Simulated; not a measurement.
The parent structure is GaAs in the zinc blende structure (space group F-43m, No. 216; a = 5.667 Å).

The other end (x = 1) is CoAs in the zinc blende structure (space group F-43m, No. 216; ferromagnetic; a hypothetical phase, not in the database extracts checked): 17.73 Å³/atom, gap zero; this end may not be an ambient phase.

Method: r2SCAN, PAW, 500 eV (no SOC).

Co replaces a fraction x of Ga; each row is one arrangement (x, atoms in the cell, starting space group or random), fully relaxed.

One change was made to it. Results:

```csv
quantity,base,after
band gap,0.96 eV,zero
mean first-shell distances,–,"Ga–As 2.422 Å (end compound 2.454 Å), Co–As 2.292 Å (end compound 2.258 Å)"
largest site moment,0.00 μB,1.18 μB
```

Problem. Name the change that was made.
(A) x(Co) = 0.5, 4 atoms, R3m
(B) x(Co) = 0.25, 8 atoms, Amm2
(C) x(Co) = 0.667, 6 atoms, P3m1

Solution. C, x(Co) = 0.667, 6 atoms, P3m1. For comparison, the mean first-shell distances in the other runs: x(Co) = 0.5, 4 atoms, R3m gives Ga–As 2.431 Å (end compound 2.454 Å), Co–As 2.365 Å (end compound 2.258 Å); x(Co) = 0.25, 8 atoms, Amm2 gives Ga–As 2.445 Å (end compound 2.454 Å), Co–As 2.372 Å (end compound 2.258 Å).

Other magnetic orders, which the real material may have, were not ruled out. These are small ordered cells, not random alloys; other orderings at the same x differ. Stability against distortions was not tested.
